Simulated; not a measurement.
# YN, response to strain

The parent structure is YN in the rock salt structure (space group Fm-3m, No. 225; a = 4.9058 Å). Axes: x, y, z lie along the cube axes.

Strains are applied to the cell and any free atomic positions relax.

Method: PBE/PAW, no spin-orbit coupling.

Candidates:
(a) tensor shear ε_xy = +2.00 %
(b) tensor shear ε_xy = +1.71 %
(c) tensor shear ε_xy = +0.86 %
(d) tensor shear ε_xy = +0.29 %
(e) tensor shear ε_xy = +1.14 %

Notes on the quantities. energy relative to the base: free energy F.

Question: Order them by energy relative to the base, lowest first.

Answer: (d) tensor shear ε_xy = +0.29 % (+0.2 meV/atom), (c) tensor shear ε_xy = +0.86 % (+1.7 meV/atom), (e) tensor shear ε_xy = +1.14 % (+3.0 meV/atom), (b) tensor shear ε_xy = +1.71 % (+6.7 meV/atom), (a) tensor shear ε_xy = +2.00 % (+9.2 meV/atom)

Whether these cells are dynamically stable was not tested.
